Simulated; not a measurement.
Consider the following.

```xyz
2
Lattice="0.0512 3.1992 3.1845 3.1992 0.0512 3.1845 3.2504 3.2504 0.0000" Properties=species:S:1:pos:R:3 pbc="T T T"
Sn     0.0000     0.0000     0.0000
Te     3.2504     3.2504     3.1845
```

Calculation: r2SCAN with spin-orbit coupling, rigid bands (plane waves, PAW). Condition of this run: uniaxial stress along [110] of -1 GPa (compression positive) (the target of the relaxation). Geometry: cell and atoms relaxed with r2SCAN, then loaded as said.

Question: Is this a good metal at this level?

Answer: No. No gap is resolved, and few carriers conduct, as in a semimetal or a zero-gap semiconductor. N(E_F) = 0.0127 states/eV a cell at 300 K and the Drude plasma energy along x and y is 0.37 eV, far under that of a simple or noble metal.
